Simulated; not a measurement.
Start of a relaxation of (Ga,In)As alloy cell Ga3InAs4 (zinc blende start), prepared with a machine-learned potential:

```xyz
64
Lattice="11.7304 0.0000 0.0001 0.0000 11.7305 0.0001 0.0001 0.0001 11.7306" Properties=species:S:1:pos:R:3 pbc="T T T"
Ga     5.8501    -0.0222    -0.0124
In     8.8163     2.9173    -0.0322
In     8.7972    -0.0444     2.9454
Ga    -0.0228    -0.0220    -0.0410
In     2.9296     2.9234    -0.0426
In     5.9040     5.8698     0.0406
Ga     8.8237     8.7855    -0.0222
Ga     2.9484    -0.0209     2.9987
Ga     5.8493     2.9092     2.9995
Ga     8.8022     5.9089     2.9807
Ga     5.8559     0.0298     5.8692
Ga     8.7869     2.9469     5.9169
Ga     8.8124    -0.0084     8.7573
Ga     0.0021     5.9046    -0.0331
In     2.8880     8.8387     0.0376
In     0.0210     2.9522     2.9666
Ga     2.9015     5.8927     2.9626
Ga     5.8668     8.7982     2.9437
Ga     0.0332    -0.0344     5.8991
Ga     2.9232     2.8970     5.8745
In     5.8498     5.8469     5.8472
Ga     8.8499     8.8173     5.8511
Ga     2.9051     0.0158     8.7668
Ga     5.8644     2.8844     8.7517
Ga     8.8752     5.8698     8.7919
Ga     0.0039     8.7952     2.9768
Ga    -0.0103     5.8859     5.8817
Ga     2.8890     8.8070     5.8681
Ga     0.0019     2.9290     8.7473
Ga     2.8594     5.8506     8.7234
In     5.8909     8.8592     8.7711
Ga    -0.0194     8.7939     8.7768
As     7.1903     1.4618     1.4746
As    10.2661     4.5552     1.4651
As    10.2679     1.4504     4.5744
As     1.4694     1.3019     1.4723
As     4.3810     4.3909     1.6308
As     7.4263     7.4359     1.5480
As    10.3510    10.1746     1.4127
As     4.3818     1.4594     4.4327
As     7.4176     4.3260     4.3435
As    10.2910     7.3450     4.4291
As     7.3390     1.4493     7.3201
As    10.2867     4.3995     7.3172
As    10.3460     1.3991    10.1595
As     1.3780     7.2704     1.5483
As     4.4658    10.3365     1.5492
As     1.5382     4.4748     4.5230
As     4.3217     7.4203     4.3515
As     7.2569    10.1937     4.5063
As     1.4641     1.4692     7.3173
As     4.3255     4.3142     7.3863
As     7.4988     7.3285     7.3123
As    10.2792    10.2550     7.3242
As     4.4623     1.3815    10.1693
As     7.3348     4.3967    10.0815
As    10.2768     7.3521    10.2395
As     1.4478    10.2583     4.4165
As     1.4300     7.3559     7.3138
As     4.3110    10.3453     7.2346
As     1.3671     4.4509    10.1841
As     4.3052     7.2630    10.1760
As     7.4375    10.3475    10.3311
As     1.3912    10.3194    10.1530
```

Computed with PBE (plane waves to 420 eV, PAW). Spin–orbit coupling is left out. Its k-point mesh 2×2×2 shifted by 0.5, 0.5, 0.5, Fermi–Dirac width 0.01 eV.

Held fixed: nothing of the cell; free forces relaxed under 0.03 eV/Å.

Question: What does it relax into, and how much energy is released?

Answer: The energy falls by 0.092 eV, and the end has space group P1.

```xyz
64
Lattice="11.7087 0.0000 0.0014 0.0000 11.7074 0.0009 0.0014 0.0009 11.7123" Properties=species:S:1:pos:R:3 pbc="T T T"
Ga     5.8595     0.0040     0.0050
In     8.7772     2.9321    -0.0503
In     8.7592    -0.0464     2.9488
Ga     0.0149    -0.0559    -0.0603
In     2.9292     2.9063    -0.0203
In     5.8790     5.8519     0.0278
Ga     8.8335     8.7878     0.0092
Ga     2.9467    -0.0247     2.9679
Ga     5.8281     2.9111     2.9857
Ga     8.8086     5.9049     2.9525
Ga     5.8241     0.0168     5.8621
Ga     8.7885     2.9189     5.8957
Ga     8.8107    -0.0004     8.7696
Ga    -0.0308     5.9036    -0.0201
In     2.8886     8.7977     0.0252
In     0.0275     2.9481     2.9668
Ga     2.9034     5.8814     2.9920
Ga     5.8585     8.8117     2.9644
Ga     0.0166    -0.0197     5.9003
Ga     2.9250     2.9071     5.8853
In     5.8544     5.8271     5.8361
Ga     8.8283     8.7800     5.8648
Ga     2.9071     0.0253     8.7274
Ga     5.8541     2.8740     8.7305
Ga     8.8556     5.8522     8.7527
Ga     0.0036     8.7557     2.9475
Ga     0.0035     5.8809     5.8805
Ga     2.8738     8.8130     5.8284
Ga    -0.0010     2.9288     8.7397
Ga     2.8448     5.8271     8.7382
In     5.8784     8.8241     8.7664
Ga    -0.0223     8.7847     8.7551
As     7.1777     1.4854     1.4716
As    10.2406     4.5320     1.4553
As    10.2499     1.4455     4.5492
As     1.4542     1.2936     1.4611
As     4.3704     4.3956     1.6386
As     7.3932     7.4208     1.5470
As    10.3411    10.1731     1.4046
As     4.3725     1.4706     4.4200
As     7.4154     4.3065     4.3215
As    10.2617     7.3310     4.4174
As     7.3227     1.4424     7.3068
As    10.2632     4.3883     7.3035
As    10.3342     1.4020    10.1711
As     1.3916     7.2376     1.5426
As     4.4683    10.3058     1.5322
As     1.5447     4.4668     4.5109
As     4.3187     7.4101     4.3413
As     7.2447    10.1635     4.5154
As     1.4582     1.4763     7.3080
As     4.3134     4.3055     7.3859
As     7.4798     7.3120     7.3100
As    10.2463    10.2372     7.3141
As     4.4640     1.3725    10.1603
As     7.3118     4.3982    10.0566
As    10.2454     7.3353    10.2336
As     1.4344    10.2497     4.3893
As     1.4482     7.3448     7.3054
As     4.3004    10.3127     7.2361
As     1.3596     4.4506    10.1906
As     4.2989     7.2400    10.1617
As     7.4129    10.3207    10.3391
As     1.4156    10.2964    10.1339
```
